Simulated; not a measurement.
Consider the energy of the reaction as written. Reaction: 9 cell B + H2 (gas) → cell A. Negative: the products are lower in energy.

Cell A: a slab of Al (fcc, Fm-3m) cut along (111), 65 atoms, hexagonal cell of 8.57 Å (63.6 Å²), symmetry C2/m within 0.02 Å, 15.8 Å thick under 15 Å of vacuum, in-plane vectors held at the crystal's; planes from bottom to top: H | Al9 × 7 | H; added, foreign or displaced atoms, above the top plane and below the bottom plane: two times H bound to 3 Al at 1.92–1.93 Å; spin state with PBE: run without spin, k-point mesh 5×5×1.
```
CELL_PARAMETERS angstrom
      8.57249     0.00000     0.00000
      4.28625     7.42399     0.00000
      0.00000     0.00000    31.09679
ATOMIC_POSITIONS crystal
  Al 0.00501 0.00501 0.27471
  Al 0.11164 0.11164 0.35098
  Al 0.88853 0.22244 0.42481
  Al 0.00000 0.00000 0.50000
  Al 0.11101 0.11101 0.57593
  Al 0.89014 0.22116 0.65067
  Al 0.99499 0.99499 0.72529
  Al 0.00149 0.33337 0.27439
  Al 0.11168 0.44433 0.35095
  Al 0.88833 0.55661 0.42483
  Al 0.99949 0.33357 0.49997
  Al 0.11167 0.44339 0.57517
  Al 0.88832 0.55567 0.64905
  Al 0.99462 0.34197 0.72544
  Al 0.00538 0.65803 0.27456
  Al 0.10986 0.77884 0.34933
  Al 0.88899 0.88899 0.42407
  Al 0.00051 0.66643 0.50003
  Al 0.11147 0.77756 0.57519
  Al 0.88836 0.88836 0.64902
  Al 0.99851 0.66663 0.72561
  Al 0.33337 0.00149 0.27439
  Al 0.44433 0.11168 0.35095
  Al 0.22245 0.22245 0.42522
  Al 0.33357 0.99949 0.49997
  Al 0.44339 0.11167 0.57517
  Al 0.22112 0.22112 0.65066
  Al 0.34197 0.99462 0.72544
  Al 0.33307 0.33307 0.27433
  Al 0.44468 0.44468 0.34994
  Al 0.22222 0.55643 0.42470
  Al 0.33357 0.33357 0.49988
  Al 0.44421 0.44421 0.57559
  Al 0.22180 0.55516 0.64995
  Al 0.33288 0.33288 0.72559
  Al 0.33358 0.66720 0.27449
  Al 0.44484 0.77820 0.35005
  Al 0.22244 0.88853 0.42481
  Al 0.33331 0.66669 0.50000
  Al 0.44357 0.77778 0.57530
  Al 0.22116 0.89014 0.65067
  Al 0.33280 0.66642 0.72551
  Al 0.65803 0.00538 0.27456
  Al 0.77884 0.10986 0.34933
  Al 0.55643 0.22222 0.42470
  Al 0.66643 0.00051 0.50003
  Al 0.77756 0.11147 0.57519
  Al 0.55516 0.22180 0.64995
  Al 0.66663 0.99851 0.72561
  Al 0.66720 0.33358 0.27449
  Al 0.77820 0.44484 0.35005
  Al 0.55579 0.55579 0.42441
  Al 0.66669 0.33331 0.50000
  Al 0.77778 0.44357 0.57530
  Al 0.55532 0.55532 0.65006
  Al 0.66642 0.33280 0.72551
  Al 0.66712 0.66712 0.27441
  Al 0.77888 0.77888 0.34934
  Al 0.55661 0.88833 0.42483
  Al 0.66643 0.66643 0.50012
  Al 0.77755 0.77755 0.57478
  Al 0.55567 0.88832 0.64905
  Al 0.66693 0.66693 0.72567
  H  0.11002 0.11002 0.75358
  H  0.88998 0.88998 0.24642
```

Cell B: a slab of Al (fcc, Fm-3m) cut along (111), 7 atoms, hexagonal cell of 2.86 Å (7.1 Å²), symmetry P-3m1 within 0.02 Å, 14.0 Å thick under 16 Å of vacuum, in-plane vectors held at the crystal's; planes from bottom to top: Al × 7; all atoms within 0.5 Å of the crystal's sites, in a cell too small to show a reconstruction; spin state with PBE: run without spin, k-point mesh 18×18×1.
```
Al
1.0
    2.85750     0.00000     0.00000
    1.42875     2.47466     0.00000
    0.00000     0.00000    29.99882
Al
7
Cartesian
  0.00000   0.00000   7.99883
  1.42875   0.82489  10.34917
  2.85750   1.64978  12.66293
  0.00000   0.00000  14.99941
  1.42875   0.82489  17.33589
  2.85750   1.64978  19.64965
  0.00000   0.00000  21.99999
```

Reference: an isolated H2 molecule (singlet) in a box of 11 × 11 × 13 Å.

Plane-wave PAW calculations with the program, its default PAW set, cutoff 420 eV, 500 eV for r2SCAN. The structures are at rest with PBE, within the held lattices; other levels are single points on them. Neutral cells; Fermi-Dirac smearing of at most 0.10 eV in the solids, energies taken to zero width. The lattices are those relaxed with PBE, so at other levels the solids can be strained, which adds to the spread. Larger cells are relaxed from a start prepared with the learned potential CHGNet, on a coarser mesh till forces fall under 0.03 eV/Å, which some starts already meet. A dispersion term (D3(BJ), or D4 for r2SCAN) was computed beside these levels and is taken off wherever the name lacks it. No zero-point or thermal terms. The structures are the rest points that the relaxations reached, not proven lowest. No correction for cell size. The cells' k-point meshes differ in density, so the last digit is unsettled. Cell A has symmetry C2/m within 0.02 Å and got no random move, so less symmetric positions, which may lie lower, weren't tried.

Question: Estimate the value that PBE returns for this input.

Answer: 0.41 eV, for 9 cell B + H2 (gas) → cell A.

Question: How does the value move with the functional?

Answer: 
```tsv
Functional	value (eV)	less PBE
r2SCAN	0.41	0.00
```

The levels shown span only 0.00 eV, too little to tell them apart.
